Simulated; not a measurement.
Consider the energy of the reaction as written. Reaction: 25 cell B → cell A + S (Fddd). Negative: the products are lower in energy.

Cell A: a layer of WS2 (P6₃/mmc), 74 atoms, hexagonal cell of 15.77 Å (215.4 Å²), symmetry P3m1 within 0.02 Å, 3.3 Å thick under 16 Å of vacuum, in-plane vectors held at the crystal's; planes from bottom to top: S25 | W25 | S24; S missing from the crystal's sites; spin state with PBE: run without spin, k-point mesh 2×2×1.
```yaml
crystal:
  lattice:
    - [15.77058, 0.00000, 0.00000]
    - [-7.88529, 13.65772, 0.00000]
    - [0.00000, 0.00000, 18.96701]
  atoms:
    - { symbol: S, position: [0.13363, 0.06635, 0.41792] }
    - { symbol: W, position: [0.06726, 0.13364, 0.50064] }
    - { symbol: S, position: [0.13454, 0.06809, 0.58414] }
    - { symbol: S, position: [0.13320, 0.26660, 0.41695] }
    - { symbol: W, position: [0.06726, 0.33362, 0.50064] }
    - { symbol: S, position: [0.13609, 0.26804, 0.58282] }
    - { symbol: S, position: [0.13363, 0.46728, 0.41792] }
    - { symbol: W, position: [0.06660, 0.53320, 0.50161] }
    - { symbol: S, position: [0.13454, 0.46645, 0.58414] }
    - { symbol: S, position: [0.13342, 0.66684, 0.41886] }
    - { symbol: W, position: [0.06638, 0.73319, 0.50194] }
    - { symbol: S, position: [0.13316, 0.66631, 0.58508] }
    - { symbol: S, position: [0.13342, 0.86658, 0.41886] }
    - { symbol: W, position: [0.06660, 0.93340, 0.50161] }
    - { symbol: S, position: [0.13316, 0.86684, 0.58508] }
    - { symbol: S, position: [0.33309, 0.06617, 0.41803] }
    - { symbol: W, position: [0.26783, 0.13452, 0.50051] }
    - { symbol: S, position: [0.33417, 0.06835, 0.58430] }
    - { symbol: S, position: [0.33439, 0.26620, 0.41503] }
    - { symbol: W, position: [0.26907, 0.33454, 0.49832] }
    - { symbol: S, position: [0.33943, 0.27280, 0.58122] }
    - { symbol: S, position: [0.33439, 0.46819, 0.41503] }
    - { symbol: W, position: [0.26783, 0.53330, 0.50051] }
    - { symbol: S, position: [0.33943, 0.46663, 0.58122] }
    - { symbol: S, position: [0.33309, 0.66691, 0.41803] }
    - { symbol: W, position: [0.26681, 0.73319, 0.50194] }
    - { symbol: S, position: [0.33417, 0.66583, 0.58430] }
    - { symbol: S, position: [0.33316, 0.86658, 0.41886] }
    - { symbol: W, position: [0.26681, 0.93362, 0.50194] }
    - { symbol: S, position: [0.33369, 0.86684, 0.58508] }
    - { symbol: S, position: [0.53272, 0.06635, 0.41792] }
    - { symbol: W, position: [0.46670, 0.13452, 0.50051] }
    - { symbol: S, position: [0.53355, 0.06809, 0.58414] }
    - { symbol: S, position: [0.53181, 0.26620, 0.41503] }
    - { symbol: W, position: [0.46951, 0.33902, 0.49554] }
    - { symbol: S, position: [0.53337, 0.27280, 0.58122] }
    - { symbol: S, position: [0.53333, 0.46667, 0.40971] }
    - { symbol: W, position: [0.46951, 0.53049, 0.49554] }
    - { symbol: S, position: [0.53181, 0.66561, 0.41503] }
    - { symbol: W, position: [0.46670, 0.73217, 0.50051] }
    - { symbol: S, position: [0.53337, 0.66057, 0.58122] }
    - { symbol: S, position: [0.53272, 0.86637, 0.41792] }
    - { symbol: W, position: [0.46680, 0.93340, 0.50161] }
    - { symbol: S, position: [0.53355, 0.86546, 0.58414] }
    - { symbol: S, position: [0.73309, 0.06655, 0.41770] }
    - { symbol: W, position: [0.66638, 0.13364, 0.50064] }
    - { symbol: S, position: [0.73307, 0.06654, 0.58369] }
    - { symbol: S, position: [0.73340, 0.26660, 0.41695] }
    - { symbol: W, position: [0.66546, 0.33454, 0.49832] }
    - { symbol: S, position: [0.73196, 0.26804, 0.58282] }
    - { symbol: S, position: [0.73380, 0.46819, 0.41503] }
    - { symbol: W, position: [0.66098, 0.53049, 0.49554] }
    - { symbol: S, position: [0.72720, 0.46663, 0.58122] }
    - { symbol: S, position: [0.73380, 0.66561, 0.41503] }
    - { symbol: W, position: [0.66546, 0.73093, 0.49832] }
    - { symbol: S, position: [0.72720, 0.66057, 0.58122] }
    - { symbol: S, position: [0.73340, 0.86680, 0.41695] }
    - { symbol: W, position: [0.66638, 0.93274, 0.50064] }
    - { symbol: S, position: [0.73196, 0.86391, 0.58282] }
    - { symbol: S, position: [0.93345, 0.06655, 0.41770] }
    - { symbol: W, position: [0.86667, 0.13333, 0.50069] }
    - { symbol: S, position: [0.93346, 0.06654, 0.58369] }
    - { symbol: S, position: [0.93345, 0.26691, 0.41770] }
    - { symbol: W, position: [0.86636, 0.33362, 0.50064] }
    - { symbol: S, position: [0.93346, 0.26693, 0.58369] }
    - { symbol: S, position: [0.93365, 0.46728, 0.41792] }
    - { symbol: W, position: [0.86548, 0.53330, 0.50051] }
    - { symbol: S, position: [0.93191, 0.46645, 0.58414] }
    - { symbol: S, position: [0.93383, 0.66691, 0.41803] }
    - { symbol: W, position: [0.86548, 0.73217, 0.50051] }
    - { symbol: S, position: [0.93165, 0.66583, 0.58430] }
    - { symbol: S, position: [0.93365, 0.86637, 0.41792] }
    - { symbol: W, position: [0.86636, 0.93274, 0.50064] }
    - { symbol: S, position: [0.93191, 0.86546, 0.58414] }
```

Cell B: a layer of WS2 (P6₃/mmc), 3 atoms, hexagonal cell of 3.15 Å (8.6 Å²), symmetry P-6m2 within 0.02 Å, 3.2 Å thick under 16 Å of vacuum, in-plane vectors held at the crystal's; planes from bottom to top: S | W | S; all atoms within 0.5 Å of the crystal's sites, in a cell too small to show a reconstruction; spin state with PBE: run without spin, k-point mesh 11×11×1.
```
CELL_PARAMETERS angstrom
      3.15412     0.00000     0.00000
     -1.57706     2.73154     0.00000
      0.00000     0.00000    18.96701
ATOMIC_POSITIONS crystal
  S  0.66667 0.33333 0.41680
  W  0.33333 0.66667 0.50000
  S  0.66667 0.33333 0.58320
```

Reference: S (Fddd), 32 atoms in the cell, k-point mesh 4×4×4 on the run's own vectors. Conventional cell: a = 10.321 Å, b = 12.692 Å, c = 24.375 Å, α = 90.00°, β = 90.00°, γ = 90.00°.

Computed with an electronic-structure code (plane waves, PAW), the program's default PAW set, cutoff 420 eV, 500 eV for r2SCAN. The structures are at rest with PBE+D3(BJ), within the held lattices; other levels are single points on them. Neutral cells; Fermi-Dirac smearing of at most 0.05 eV in the solids, energies taken to zero width. The lattices are those relaxed with PBE+D3(BJ), so at other levels the solids can be strained, which adds to the spread. Larger cells are relaxed from a start prepared with the learned potential CHGNet, on a coarser mesh till forces fall under 0.03 eV/Å, which some starts already meet. A dispersion term (D3(BJ), or D4 for r2SCAN) was computed beside these levels and is taken off wherever the name lacks it. Static lattices, no vibrational contributions. The structures are the rest points that the relaxations reached, not proven lowest. The runs are scalar-relativistic, without spin-orbit coupling. No Hubbard U is applied. The cells' k-point meshes differ in density, so the last digit is unsettled. Cell A has symmetry P3m1 within 0.02 Å and got no random move, so less symmetric positions, which may lie lower, weren't tried.

### Question
Estimate the value that r2SCAN+D4 returns for this input.

### Answer
3.00 eV, for 25 cell B → cell A + S (Fddd).

### Question
What do the other levels give, and how wide is the spread?

### Answer
```json
[
 {"Functional": "PBE", "value (eV)": "2.66", "less r2SCAN+D4": "-0.34"},
 {"Functional": "PBE+D3(BJ)", "value (eV)": "2.99", "less r2SCAN+D4": "-0.01"},
 {"Functional": "r2SCAN", "value (eV)": "2.90", "less r2SCAN+D4": "-0.10"}
]
```

The levels shown span 0.34 eV, from PBE (2.66) to r2SCAN+D4 (3.00).

The program is a first-principles code.
